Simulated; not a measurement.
Formation energies of neutral defects against the elements (graphite for carbon, diatomic gases, S8), in 3C silicon carbide (eV), each at one geometry relaxed with PBE and evaluated with PBE, r2SCAN, except the Si vacancy, whose two values belong to different PBE-relaxed geometries. Cell and caveats: 64-site cell; 2×2×2 shifted k-points; no spin–orbit coupling; no Hubbard U; energies good to tenths of an eV; flagged in the runs: for some of the defects a doubtful potential alignment, a strain field that reaches the edge of the cell.

| defect | x: PBE (eV) | y: r2SCAN (eV) |
|---|---|---|
| O on the C site | -0.65 | -0.20 |
| N on the C site | -0.27 | -0.12 |
| Cr on the Si site | 2.48 | 2.30 |
| Sn on the Si site | 2.97 | 2.77 |
| As on the Si site | 3.19 | 3.42 |
| C on the Si site | 3.65 | 4.19 |
| N on the Si site | 6.07 | 6.56 |
| Si vacancy | 7.65 | 7.59 |
| Si on the C site | 3.95 | ? |

Fit a straight line to the 8 complete rows and predict the last.

Means: x = 3.136, y = 3.314; Sxx = 55.644, Sxy = 55.037. Slope 55.037 / 55.644 = 0.99, intercept 3.314 − 0.99 × 3.136 = 0.21 eV; the rows scatter by 0.32 eV about the line, and R² = 0.99. Prediction: 0.21 + 0.99 × 3.95 = 4.12 eV. The calculation gave 4.12 eV, 0.00 eV below the line, within its scatter.
